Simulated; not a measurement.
Surface energy of the (31-41) surface of hcp Zn in its 1x1 cell, outermost plane spacing 0.10 Å in the ideal cut, worked from total energies, which count from the potentials' own zero.

Level of theory: PBE (plane waves to 420 eV, PAW).

Slab: 34 atoms, 10.2 Å thick at the start (thin: gaps and levels are the slab's own); k 7x5x1, smearing 0.1 eV, dipole-corrected; all atoms relaxed, moving by up to 1.40 Å, so the slab is strongly rearranged from the ideal cut (unrelaxed, the surface energy is 0.99 J/m²); symmetry of the start imposed; no spin, no spin-orbit, no U.

```tsv
quantity	value
slab, Zn34	-112842.8415 eV
bulk cell, Zn2, on the slab's in-plane mesh	-6638.0633 eV
area of one face	48.657 Å²
```

Problem. What surface energy follows, as the mean over the slab's two faces?

Solution. the slab holds N = 17 bulk cells, so E(slab) − N·E(bulk) = 4.235 eV. Divided by 2A = 97.31 Å² this is 43.5 meV/Å², and with 1 eV/Å² = 16.02 J/m², γ = 0.70 J/m².
